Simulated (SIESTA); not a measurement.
## Input and output of a self-consistent single point for a (111) slab of Sr (cut from a parent of space group no. 225; 3 atoms in the cell) (SIESTA)

Method of the run: SIESTA with GGA PBE, numerical atomic orbitals DZP, PseudoDojo PBE standard norm-conserving potentials (rewritten from UPF to PSML).

This input was run:

```
# files in the folder: Sr.psml (PseudoDojo PBE standard)
SystemName  Sr
SystemLabel Sr

NumberOfAtoms                3
NumberOfSpecies              1
%block ChemicalSpeciesLabel
  1 38 Sr
%endblock ChemicalSpeciesLabel
LatticeConstant              1.0 Bohr
%block LatticeVectors
     8.099955765    0.000000000    0.000000000
     4.049977882    7.014767310    0.000000000
     0.000000000    0.000000000   39.683324541
%endblock LatticeVectors
AtomicCoordinatesFormat      Fractional
%block AtomicCoordinatesAndAtomicSpecies
     0.000000000    0.000000000    0.333341000  1
     0.333333000    0.333333000    0.499998000  1
     0.666667000    0.666667000    0.666659000  1
%endblock AtomicCoordinatesAndAtomicSpecies

XC.functional                GGA
XC.authors                   PBE
PAO.BasisSize                DZP
PAO.EnergyShift              0.005 Ry
MeshCutoff                   300 Ry
%block kgrid.MonkhorstPack
    8   0   0  0.0
    0   8   0  0.0
    0   0   1  0.0
%endblock kgrid.MonkhorstPack
OccupationFunction           FD
ElectronicTemperature        0.1 eV

MaxSCFIterations             150
SCF.Mixer.Method             Pulay
SCF.Mixer.Weight             0.25
SCF.Mixer.History            8
SCF.DM.Tolerance             1.0E-05
Diag.ParallelOverK           true
WriteForces                  true
Charge.Mulliken              end
```

Output (repeated stretches shortened):

```
reinit: Reading from file input.fdf

reinit: System Name: Sr
reinit: System Label: Sr

coor:   Atomic-coordinates input format  =     Fractional

siesta: Atomic coordinates (Bohr) and species
siesta:      0.00000   0.00000  13.22808  1        1
siesta:      4.04997   2.33825  19.84158  1        2
siesta:      8.09996   4.67651  26.45525  1        3

siesta: System type = slab

initatomlists: Number of atoms, orbitals, and projectors:      3    27    54

siesta: ******************** Simulation parameters ****************************
redata: Spin configuration                          = none
redata: Time-Reversal Symmetry                      = T
redata: Number of Atomic Species                    =        1
redata: Mesh Cutoff                                 =   300.0000 Ry
redata: Net charge of the system                    =     0.0000 |e|
redata: Min. number of SCF Iter                     =        0
redata: Max. number of SCF Iter                     =      150
redata: SCF convergence failure will abort job
redata: SCF mix quantity                            = Hamiltonian
redata: Mix DM or H after convergence               =   F
redata: Recompute H after scf cycle                 =   F
redata: Mix DM in first SCF step                    =   T
redata: No kicks to SCF
redata: DM Mixing Weight for Kicks                  =     0.5000
redata: Require Harris convergence for SCF          =   F
redata: Harris energy tolerance for SCF             =     0.000100 eV
redata: Require DM convergence for SCF              =   T
redata: DM tolerance for SCF                        =     0.000010
redata: Require EDM convergence for SCF             =   F
redata: EDM tolerance for SCF                       =     0.001000 eV
redata: Require H convergence for SCF               =   T
redata: Hamiltonian tolerance for SCF               =     0.001000 eV
redata: Require (free) Energy convergence for SCF   =   F
   [... lines left out ...]
diag: Parallel distribution                         =     1 x     1
diag: Used triangular part                          = Lower
diag: Absolute tolerance                            =  0.100E-15
diag: Orthogonalization factor                      =  0.100E-05
diag: Memory factor                                 =  1.0000

superc: Internal auxiliary supercell:     5 x     5 x     1  =      25
superc: Number of atoms, orbitals, and projectors:     75    675   1350

                        Single-point calculation

superc: Internal auxiliary supercell:     5 x     5 x     1  =      25
superc: Number of atoms, orbitals, and projectors:     75    675   1350

outcell: Unit cell vectors (Ang):
        4.286312    0.000000    0.000000
        2.143156    3.712055    0.000000
        0.000000    0.000000   20.999511

outcell: Cell vector modules (Ang)   :    4.286312    4.286312   20.999511
outcell: Cell angles (23,13,12) (deg):     90.0000     90.0000     60.0000
outcell: Cell volume (Ang**3)        :    334.1238
new_DM -- step:     1
Initializing Density Matrix...

Attempting to read DM from file... Failed...
DM filled with atomic data:

InitMesh: MESH = 40 x 40 x 240 = 384000
InitMesh: Mesh cutoff (required, used) =   300.000   320.917 Ry

stepf: Fermi-Dirac step function
        iscf     Eharris(eV)        E_KS(eV)     FreeEng(eV)     dDmax    Ef(eV) dHmax(eV)
   scf:    1    -2782.952750    -2790.490851    -2790.561537  1.334816 -2.747312  3.246363
   scf:    2    -2788.362725    -2790.382294    -2790.478825  1.132901 -2.474530  5.664506
   scf:    3    -2791.172848    -2791.005786    -2791.089137  0.496299 -2.648303  1.408840
   scf:    4    -2791.047423    -2791.029276    -2791.113080  0.138126 -2.743031  0.527478
   scf:    5    -2791.042860    -2791.037677    -2791.120101  0.038460 -2.761102  0.157169
   scf:    6    -2791.038066    -2791.037879    -2791.120245  0.001626 -2.762086  0.142024
   scf:    7    -2791.039662    -2791.039102    -2791.120895  0.016842 -2.773576  0.013317
   scf:    8    -2791.039197    -2791.039154    -2791.120872  0.001966 -2.774336  0.031041
   scf:    9    -2791.038973    -2791.039074    -2791.120901  0.003627 -2.773066  0.002628
   scf:   10    -2791.039042    -2791.039058    -2791.120901  0.000435 -2.773106  0.000454
   scf:   11    -2791.039063    -2791.039061    -2791.120901  0.000072 -2.773118  0.000008
   scf:   12    -2791.039060    -2791.039061    -2791.120901  0.000001 -2.773115  0.000014
SCF Convergence by DM+H criterion
max |DM_out - DM_in|         :     0.0000009378
max |H_out - H_in|      (eV) :     0.0000141689
SCF cycle converged after 12 iterations

Using DM_out to compute the final energy and forces

siesta: E_KS(eV) =            -2791.0391

siesta: E_KS - E_eggbox =     -2791.0391

siesta: Atomic forces (eV/Ang):
     1   -0.000000   -0.000000   -0.359702
     2    0.000001    0.000001    0.000125
     3   -0.000001   -0.000000    0.359692
   Tot   -0.000000   -0.000000    0.000115
   Max    0.359702
   Res    0.169563    sqrt( Sum f_i^2 / 3N )
   Max    0.359702    constrained

Stress tensor Voigt[x,y,z,yz,xz,xy] (kbar):      -19.15      -19.15      -12.08        0.00        0.00       -0.00
(Free)E + p*V (eV/cell)    -2787.6190
Target enthalpy (eV/cell)    -2791.1209

siesta: Program's energy decomposition (eV):
siesta: Ebs     =      -677.426473
siesta: Eions   =      4911.543761
siesta: Ena     =      1623.767410
siesta: Ekin    =       734.152144
siesta: Enl     =       408.236207
siesta: Eso     =         0.000000
siesta: Edftu   =         0.000000
siesta: DEna    =        28.673171
siesta: DUscf   =         0.402671
siesta: DUext   =         0.000000
siesta: Ex      =      -625.525899
siesta: Ec      =       -49.201005
siesta: Exc     =      -674.726904
siesta: Eharris =     -2791.039060
siesta: Etot    =     -2791.039061
siesta: FreeEng =     -2791.120901

siesta: Atomic forces (eV/Ang):
siesta:      1   -0.000000   -0.000000   -0.359702
siesta:      2    0.000001    0.000001    0.000125
siesta:      3   -0.000001   -0.000000    0.359692
siesta: ----------------------------------------
siesta:    Tot   -0.000000   -0.000000    0.000115

siesta: Stress tensor (static) (eV/Ang**3):
siesta:    -0.011951   -0.000000    0.000000
siesta:    -0.000000   -0.011951    0.000000
siesta:     0.000000    0.000000   -0.007541

siesta: Cell volume =        334.123763 Ang**3

siesta: Pressure (static):
siesta:                Solid            Molecule  Units
siesta:           0.00011415          0.00008679  Ry/Bohr**3
siesta:           0.01048080          0.00796905  eV/Ang**3
siesta:          16.79208913         12.76782882  kBar

mulliken: Atomic and Orbital Populations:

Species: Sr
Atom  Qatom  Qorb
               4s      5s      5s      4py     4pz     4px     5py     5pz
               5px
   1 10.019   2.001   1.396  -0.166   2.015   2.008   2.015   0.275   0.201
              0.275
   2  9.961   2.001   1.555  -0.322   2.018   2.017   2.018   0.246   0.183
              0.246
   3 10.019   2.001   1.396  -0.166   2.015   2.008   2.015   0.275   0.201
              0.275

mulliken: Qtot =       30.000

Mulliken Atomic Populations:
Atom #   charge [q] valence [e]  Species
     1    -0.019356   10.019356  Sr
     2     0.038721    9.961279  Sr
     3    -0.019365   10.019365  Sr
 Total     0.000000

siesta: Electric dipole (a.u.)  =   -0.000000   -0.000000   -0.000009
siesta: Electric dipole (Debye) =   -0.000000   -0.000000   -0.000023
```

The run converged in 12 iterations.

The starting cell has typed, rounded lattice constants, without a prior relaxation at this level. The slab is cut from that crystal, and its faces are unrelaxed. Its lattice was rescaled by up to half a per cent. Values carry the incompleteness of an atom-centred basis.
